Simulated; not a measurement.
Surface energy of the (21-32) surface of hcp Tl in its 1x1 cell, outermost plane spacing 0.36 Å in the ideal cut (one of several cuts of this face), worked from total energies, which count from the potentials' own zero.

Computed with PBE (plane waves to 420 eV, PAW).

Set-up: 20 atoms, 10.1 Å thick at the start (thin: gaps and levels are the slab's own); mesh 6x5x1; 0.1 eV smearing; dipole correction on; all atoms relaxed; symmetry of the start imposed; no spin, no spin-orbit, no U.

```
quantity                                               value
-------------------------------------------  ---------------
slab, Tl20                                   -228880.8773 eV
bulk cell, Tl2, on the slab's in-plane mesh   -22888.2999 eV
area of one face                                   58.070 Å²
```

Question: What surface energy follows, as the mean over the slab's two faces?

Answer: the slab holds N = 10 bulk cells, so E(slab) − N·E(bulk) = 2.121 eV (from the unrounded energies). Divided by 2A = 116.14 Å² this is 18.3 meV/Å², and with 1 eV/Å² = 16.02 J/m², γ = 0.29 J/m².
